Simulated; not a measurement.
Consider Yb in the fcc (Cu type) structure (space group Fm-3m, No. 225; a = 5.0674 Å; relaxed with 0.1 eV smearing). Axes: x, y, z lie along the cube axes.

All numbers come from Kohn–Sham DFT with the PBEsol functional, run with PAW and 420 eV plane waves, no spin-orbit coupling, earlier PAW set.

For the base:

The shortest interatomic distance is 6.771 bohr.

Now apply this change: biaxial strain −4.66 %, plane normal [110], relaxed out of plane (Cartesian); in-plane vectors clamped, the third vector and the atoms free.

How does this affect the shortest interatomic distance, energy relative to the base, in-plane stress and ratio −ε⊥/ε∥?

The shortest interatomic distance drops by 0.3155 bohr, from 6.771 bohr to 6.456 bohr; the energy goes up by 24 meV/atom; the mean in-plane stress (compression positive) amounts to +2.6 GPa; the ratio −ε⊥/ε∥ comes out as 0.50.

The state of the 4f shell was not checked for lower solutions. Stability against distortions was not tested. Starting moments died away, wholly or in part, for the base; another magnetic solution may exist. All final runs are without spin polarisation.
